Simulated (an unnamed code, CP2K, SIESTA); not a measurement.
## Code comparison for Si2W (P1, 3 atoms in the cell)

Self-consistent single point.

```yaml
crystal:
  lattice:
    - [-1.60736, 1.60736, 3.90103]
    - [1.60736, -1.60736, 3.90103]
    - [1.60736, 1.60736, -3.90103]
  atoms:
    - { symbol: Si, position: [0.33363, 0.33916, 0.00222] }
    - { symbol: Si, position: [0.66594, 0.66311, 0.99620] }
    - { symbol: W, position: [0.00044, 0.99773, 0.00159] }
```

Shared settings, as the unnamed code writes them: kpoints.mp_grid.grid = 7 7 9; scf.occupations.method = fermi_dirac; scf.occupations.width = 0.0073 Ry. Potentials and cutoffs stand in the table.

```
code                                                                                                                            model  pressure (GPa)  largest force (eV/Å)       cutoff
------  -----------------------------------------------------------------------------------------------------------------------------  --------------  --------------------  -----------
unnamed                                                                                               PBEsol, PAW files made with PBE           -1.09                 0.317      30.9 Ry
CP2K                                                       PBEsol, GPW, DZVP-MOLOPT-SR-GTH basis, GTH-PBE potentials (GTH_POTENTIALS)            0.89                 0.318  grid 500 Ry
SIESTA  GGA PBEsol, numerical atomic orbitals DZP, PseudoDojo PBEsol standard norm-conserving potentials (rewritten from UPF to PSML)            1.05                 0.316  grid 350 Ry
```

Size of the force on each atom (eV/Å): Sizes of forces hide their directions.

```tsv
code	Si1	Si2	W3
unnamed code	0.209	0.215	0.317
CP2K	0.218	0.209	0.318
SIESTA	0.227	0.196	0.316
```

On the unnamed code's run: spin-orbit coupling is off. Spin polarisation is off.

The spread over the programs that give each value: pressure within 2.14 GPa; largest force within 0.002 eV/Å.

CP2K and SIESTA use small atom-centred bases, whose incompleteness enters pressures, forces and empty levels differently from a plane-wave cutoff. The unnamed code's pressure is given at a fixed set of plane waves, as the other plane-wave codes print theirs; with its correction for the finite basis it is -1.05 GPa.

The starting cell comes from a database of computed structures (which also holds hypothetical and non-ambient phases and stackings), without a prior relaxation at this level. Its atoms were displaced at random from the sites of space group no. 139.

Left out of this page: Elk (not drawn, or without a comparable value).

Keys are those of the unnamed code.
